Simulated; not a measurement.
Start of a relaxation of rhombohedral Bi (1 0 0) on zinc-blende InAs (1 1 0) (film strained to the substrate, started from cuts of the bulks and a machine-learned relaxation; slabs As12In12 and Bi18, which can lie off the formulas), prepared with a machine-learned potential:

```
CELL_PARAMETERS angstrom
      4.37394     0.00000     0.00415
      4.37394    12.37137    -0.03402
      2.94090     5.58629    25.53577
ATOMIC_POSITIONS crystal
  As 0.61074 0.08996 0.02736
  As 0.10646 0.59001 0.02792
  As 0.83891 0.31378 0.12015
  As 0.34217 0.81391 0.11920
  As 0.57773 0.03257 0.20304
  As 0.07556 0.53348 0.20336
  As 0.80393 0.24582 0.29327
  As 0.30361 0.74627 0.29297
  As 0.52189 0.96231 0.37564
  As 0.02203 0.46214 0.37566
  As 0.73478 0.15636 0.47190
  As 0.23574 0.65639 0.47145
  In 0.71708 0.94172 0.11789
  In 0.21277 0.44198 0.11849
  In 0.98325 0.20773 0.04139
  In 0.47858 0.70856 0.04019
  In 0.67969 0.87334 0.29010
  In 0.17990 0.37323 0.29010
  In 0.95174 0.15585 0.20835
  In 0.44983 0.65724 0.20777
  In 0.61830 0.78435 0.45080
  In 0.11799 0.28417 0.45089
  In 0.89257 0.08625 0.38227
  In 0.39260 0.58654 0.38175
  Bi 0.97650 0.77175 0.56036
  Bi 0.11939 0.55894 0.65420
  Bi 0.62106 0.05870 0.65350
  Bi 0.29917 0.92027 0.60176
  Bi 0.79749 0.41947 0.60323
  Bi 0.47875 0.27265 0.56035
  Bi 0.40661 0.71703 0.70747
  Bi 0.54146 0.51386 0.80771
  Bi 0.04329 0.01516 0.80667
  Bi 0.73136 0.85965 0.75734
  Bi 0.23319 0.35737 0.75893
  Bi 0.90579 0.21634 0.70704
  Bi 0.84538 0.66177 0.86393
  Bi 0.03848 0.45833 0.95940
  Bi 0.54253 0.95677 0.95952
  Bi 0.19321 0.82073 0.90928
  Bi 0.69921 0.31870 0.91152
  Bi 0.34436 0.16177 0.86344
```

These are PBE (plane waves to 420 eV, PAW) values and carry that method's errors. No spin–orbit coupling; the runs are not spin-polarised. Its k-point mesh 6×2×1, Fermi–Dirac width 0.05 eV.

Held fixed: cell quantities a, b, gamma; free forces relaxed under 0.04 eV/Å.

Q: What does it relax into, and how much energy is released?

A: The energy falls by 1.827 eV, and the end has space group P1.

```
CELL_PARAMETERS angstrom
      4.37325     0.00011    -0.07802
      4.37416    12.37133    -0.00810
      2.46106     5.80890    25.33053
ATOMIC_POSITIONS crystal
  As 0.70498 0.07752 0.02640
  As 0.20509 0.57767 0.02643
  As 0.93613 0.29366 0.12381
  As 0.43610 0.79366 0.12387
  As 0.68914 0.00343 0.20696
  As 0.18916 0.50337 0.20697
  As 0.93995 0.21028 0.29683
  As 0.43997 0.71026 0.29682
  As 0.68975 0.92222 0.37882
  As 0.18979 0.42215 0.37885
  As 0.94608 0.12095 0.47303
  As 0.44642 0.62092 0.47303
  In 0.80920 0.92368 0.11855
  In 0.30920 0.42373 0.11852
  In 0.08190 0.20171 0.03909
  In 0.58204 0.70178 0.03915
  In 0.81534 0.83688 0.29258
  In 0.31533 0.33688 0.29260
  In 0.06415 0.12723 0.20994
  In 0.56416 0.62718 0.20995
  In 0.82316 0.74935 0.46070
  In 0.32266 0.24948 0.46086
  In 0.06611 0.04397 0.38369
  In 0.56613 0.54397 0.38369
  Bi 0.71799 0.82643 0.56300
  Bi 0.88304 0.62196 0.65303
  Bi 0.38265 0.12264 0.65273
  Bi 0.03965 0.99376 0.58673
  Bi 0.53871 0.49452 0.58710
  Bi 0.21719 0.32720 0.56288
  Bi 0.19722 0.78725 0.69648
  Bi 0.38228 0.55709 0.80208
  Bi 0.88176 0.05763 0.80219
  Bi 0.57906 0.87372 0.76485
  Bi 0.07934 0.37358 0.76482
  Bi 0.69759 0.28714 0.69609
  Bi 0.74699 0.66713 0.86129
  Bi 0.93322 0.43852 0.96587
  Bi 0.43340 0.93811 0.96584
  Bi 0.03812 0.85369 0.89993
  Bi 0.53817 0.35373 0.90017
  Bi 0.24673 0.16719 0.86136
```
